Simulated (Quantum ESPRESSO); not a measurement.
Worked example: relaxation of the atoms of CdS (P1, 12 atoms in the cell) in Quantum ESPRESSO.

Computed with PBE, GBRV 1.5 ultrasoft (PBE) pseudopotentials (plane waves; Quantum ESPRESSO).

The input file:

```fortran
&control
   calculation = 'relax'
   prefix = 'run'
   outdir = './work'
   pseudo_dir = './'
   verbosity = 'high'
   forc_conv_thr = 1.2e-03
/
&system
   ibrav = 0
   nat = 12
   ntyp = 2
   ecutwfc = 40
   ecutrho = 200
   occupations = 'smearing'
   smearing = 'gaussian'
   degauss = 0.0099958
/
&electrons
   conv_thr = 1e-10
/
&ions
/
ATOMIC_SPECIES
Cd   112.4140  cd_pbe_v1.uspp.F.UPF
S     32.0600  s_pbe_v1.4.uspp.F.UPF
ATOMIC_POSITIONS angstrom
Cd    0.00068986    0.01024729    0.00056587
Cd    0.00147032   -0.00304601   10.11132629
Cd    2.06581407    1.15767950   16.83020910
Cd   -0.00967617    2.37640402    6.74812592
Cd    2.04495576    1.19322222    3.35115552
Cd    0.00287096    2.39581787   13.47503189
S    -0.01268303   -0.00730115   17.70408705
S     0.00904224   -0.00214362    7.58734462
S     2.07099108    1.20377625   14.31518023
S    -0.02387893    2.39960576    4.17877398
S     2.08912293    1.18261469    0.82674945
S    -0.00164296    2.36014318   10.91863423
K_POINTS automatic
4 4 1  0 0 0
CELL_PARAMETERS angstrom
   4.11853500     0.00000000     0.00000000
  -2.05926700     3.56675500     0.00000000
   0.00000000     0.00000000    20.20947600
```

Output (repeated stretches shortened):

```
     Self-consistent Calculation

     iteration #  1     ecut=    40.00 Ry     beta= 0.70

---- Real-time Memory Report at c_bands before calling an iterative solver
           350 MiB given to the printing process from OS
           181 MiB allocation reported by mallinfo(arena+hblkhd)
------------------

     Threshold (ethr) on eigenvalues was too large:
     Diagonalizing with lowered threshold

---- Real-time Memory Report at c_bands before calling an iterative solver
           473 MiB given to the printing process from OS
           196 MiB allocation reported by mallinfo(arena+hblkhd)
------------------

   [... lines left out ...]
           498 MiB given to the printing process from OS
           222 MiB allocation reported by mallinfo(arena+hblkhd)
------------------

     negative rho (up, down):  1.315E-01 0.000E+00

     total energy              =    -833.47829050 Ry
     estimated scf accuracy    <          1.2E-10 Ry

     iteration # 16     ecut=    40.00 Ry     beta= 0.70

---- Real-time Memory Report at c_bands before calling an iterative solver
           498 MiB given to the printing process from OS
           222 MiB allocation reported by mallinfo(arena+hblkhd)
------------------

     negative rho (up, down):  1.315E-01 0.000E+00
     End of self-consistent calculation

     the Fermi energy is     6.2594 ev

!    total energy              =    -833.47829050 Ry
     estimated scf accuracy    <          1.1E-11 Ry
     smearing contrib. (-TS)   =      -0.00000000 Ry
     internal energy E=F+TS    =    -833.47829050 Ry

     convergence has been achieved in  16 iterations

     negative rho (up, down):  1.315E-01 0.000E+00

     Forces acting on atoms (cartesian axes, Ry/au):

     atom    1 type  1   force =     0.00673807   -0.00369592    0.00212900
     atom    2 type  1   force =    -0.00070136   -0.00335531   -0.00329201
     atom    3 type  1   force =    -0.00407072    0.00445770    0.00578473
     atom    4 type  1   force =     0.00392774   -0.00024611   -0.00892518
     atom    5 type  1   force =    -0.00210976    0.00387053   -0.00081338
   [... lines left out ...]
     Total force =     0.029461     Total SCF correction =     0.000022
     the Fermi energy is     6.2558 ev
!    total energy              =    -833.48010195 Ry
     Total force =     0.002575     Total SCF correction =     0.000003
     bfgs converged in   7 scf cycles and   6 bfgs steps
     Final energy             =    -833.4801019500 Ry
   [... lines left out ...]
S               -0.0018348787       -0.0013135655        7.5769337479
S                2.0653558384        1.2030901262       14.3142834695
S               -0.0161690420        2.3886793805        4.2061834369
S                2.0710346759        1.1916328405        0.8362076555
S                0.0004302969        2.3694638040       10.9459962013
End final coordinates

   JOB DONE.
```

The run converged. 

Summary of the result:
| Quantity | Result |
|---|---|
| Free energy E − TS | -11340.0745 eV |
| Top of the valence band (on the code's own zero) | 5.68 eV |
| Gap on the k-point mesh | 1.13 eV |
| Largest force (vector length) | 0.030 eV/Å |
| Relaxation steps | 6 |

The starting cell was generated: these elements placed on a structure prototype, without a prior relaxation; it need not be a known phase or ordering of this composition. Its lattice was rescaled by a random factor within 2.5 % of one. For this run, on top of that: atoms moved at random.

Cost on one core of a shared machine: roughly 10 min.
